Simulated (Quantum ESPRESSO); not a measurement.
Worked example: self-consistent single point of NaCuO₂ (C2/m, 4 atoms in the cell) in Quantum ESPRESSO.

Level of theory: LDA (PZ), GBRV 1.5 ultrasoft (LDA) pseudopotentials (plane waves; Quantum ESPRESSO).

```
CELL_PARAMETERS angstrom
      3.15652    -1.36064     0.00000
      3.15652     1.36064     0.00000
     -3.04976     0.00000     5.18794
ATOMIC_POSITIONS crystal
  Na 0.00000 0.00000 0.50000
  Cu 0.00000 0.00000 0.00000
  O  0.56904 0.56904 0.22804
  O  0.43096 0.43096 0.77196
```

Reference input (self-consistent single point, DFT, PBEsol, plane waves, SSSP 1.1.2 efficiency (PBE) pseudopotentials): ecutwfc = 55 Ry; ecutrho = 440 Ry; occupations = smearing; smearing = fermi-dirac; degauss = 0.000734986 Ry; input_dft = pbesol; potentials = {Na: na_pbe_v1.5.uspp.F.UPF, Cu: Cu_pbe_v1.2.uspp.F.UPF, O: O.pbe-n-kjpaw_psl.0.1.UPF}; K_POINTS = automatic 11 11 5 0 0 0; conv_thr = 1e-10 Ry; mixing_beta = 0.7. This run's input differs from it in these lines:

```diff
@@ -13,4 +13,4 @@
     ntyp = 3
-    ecutwfc = 55
-    ecutrho = 440
+    ecutwfc = 50
+    ecutrho = 400
     occupations = 'smearing'
@@ -18,3 +18,2 @@
     degauss = 0.000734986
-    input_dft = 'pbesol'
 /
@@ -25,5 +24,5 @@
 ATOMIC_SPECIES
-Na    22.9898  na_pbe_v1.5.uspp.F.UPF
-Cu    63.5460  Cu_pbe_v1.2.uspp.F.UPF
-O     15.9990  O.pbe-n-kjpaw_psl.0.1.UPF
+Na    22.9898  na_lda_v1.5.uspp.F.UPF
+Cu    63.5460  cu_lda_v1.2.uspp.F.UPF
+O     15.9990  o_lda_v1.2.uspp.F.UPF
 ATOMIC_POSITIONS crystal
```

Log, with long lists cut:

```
     Self-consistent Calculation

     iteration #  1     ecut=    50.00 Ry     beta= 0.70

---- Real-time Memory Report at c_bands before calling an iterative solver
           180 MiB given to the printing process from OS
           147 MiB allocation reported by mallinfo(arena+hblkhd)
------------------

     total energy              =    -562.72351619 Ry
     estimated scf accuracy    <       0.96621918 Ry

     iteration #  2     ecut=    50.00 Ry     beta= 0.70

---- Real-time Memory Report at c_bands before calling an iterative solver
           298 MiB given to the printing process from OS
   [... lines left out ...]

---- Real-time Memory Report at c_bands before calling an iterative solver
           302 MiB given to the printing process from OS
           163 MiB allocation reported by mallinfo(arena+hblkhd)
------------------

     total energy              =    -563.26364589 Ry
     estimated scf accuracy    <          7.1E-09 Ry

     iteration # 11     ecut=    50.00 Ry     beta= 0.70

---- Real-time Memory Report at c_bands before calling an iterative solver
           302 MiB given to the printing process from OS
           163 MiB allocation reported by mallinfo(arena+hblkhd)
------------------
     End of self-consistent calculation

     the Fermi energy is     6.7404 ev

!    total energy              =    -563.26364589 Ry
     estimated scf accuracy    <          9.1E-11 Ry
     smearing contrib. (-TS)   =      -0.00000000 Ry
     internal energy E=F+TS    =    -563.26364589 Ry

     convergence has been achieved in  11 iterations

     Forces acting on atoms (cartesian axes, Ry/au):

     atom    1 type  1   force =     0.00000000    0.00000000    0.00000000
     atom    2 type  2   force =     0.00000000    0.00000000    0.00000000
     atom    3 type  3   force =     0.00163666    0.00000000   -0.00573516
     atom    4 type  3   force =    -0.00163666    0.00000000    0.00573516

     Total force =     0.008435     Total SCF correction =     0.000018

          total   stress  (Ry/bohr**3)                   (kbar)     P=      -26.05
  -0.00009891   0.00000000   0.00000659          -14.55        0.00        0.97
   0.00000000  -0.00019944   0.00000000            0.00      -29.34        0.00
   0.00000659   0.00000000  -0.00023286            0.97        0.00      -34.26

   JOB DONE.
```

The run converged in 11 iterations. Against the reference run the pressure goes from 2.79 to -2.60 GPa, the largest force goes from 0.046 to 0.153 eV/Å and the gap on the mesh goes from 0.591 to 0.546 eV.

The starting cell comes from a database of computed structures (which also holds hypothetical and non-ambient phases and stackings), without a prior relaxation at this level. Its lattice was rescaled by a random factor within 2.5 % of one.

Cost on one core of a shared machine: roughly 2 min.
